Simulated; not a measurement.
Subject: the strain energy of BeO, cell A over cell B. The value is E(A) − E(B), in meV per atom.

A: BeO (wurtzite, P6₃mc), 4 atoms in the cell, strained: lattice held at the given values, k-point mesh 12×12×7 on the run's own vectors.
```xyz
4
Lattice="2.7751 0.0000 0.0000 -1.3876 2.4033 0.0000 0.0000 0.0000 4.3104" Properties=species:S:1:pos:R:3 pbc="T T T"
Be     0.0000     1.6022    -0.0094
Be     1.3876     0.8011     2.1458
O      0.0000     1.6022     1.6365
O      1.3876     0.8011     3.7917
```

B: BeO (wurtzite, P6₃mc), 4 atoms in the cell, strained: lattice held at the given values, k-point mesh 13×13×7 on the run's own vectors.
```
BeO
1.0
    2.69428     0.00000     0.00000
   -1.34714     2.33331     0.00000
    0.00000     0.00000     4.37602
Be O
2 2
Direct
  0.33333   0.66667   0.99989
  0.66667   0.33333   0.49989
  0.33333   0.66667   0.37761
  0.66667   0.33333   0.87761
```

All numbers come from an electronic-structure code, plane waves with PAW, its PAW set soft_1, cutoff 420 eV, 500 eV for r2SCAN. The structures are at rest with PBE, within the held lattices; other levels are single points on them. HSE06 runs on coarser k-point meshes, mended by the PBE difference between the two meshes. Neutral cells; Fermi-Dirac smearing of at most 0.05 eV in the solids, energies taken to zero width. The lattices are those relaxed with PBE or held as stated, so at other levels the solids can be strained, which adds to the spread. A dispersion term (D3(BJ), or D4 for r2SCAN) was computed beside these levels and is taken off wherever the name lacks it. Nuclei at rest; no vibrational terms.

Q: Give the value at the level r2SCAN.

A: 22 meV/atom for A less B, so BeO (wurtzite, P6₃mc) (B) lies lower.

Q: How does the value move with the functional?

A: 
```json
[
 {"Method": "PBE", "value (meV/atom)": "11", "less r2SCAN": "-11"},
 {"Method": "HSE06", "value (meV/atom)": "24", "less r2SCAN": "2"}
]
```

The levels span 13 meV/atom, from PBE (11) to HSE06 (24).
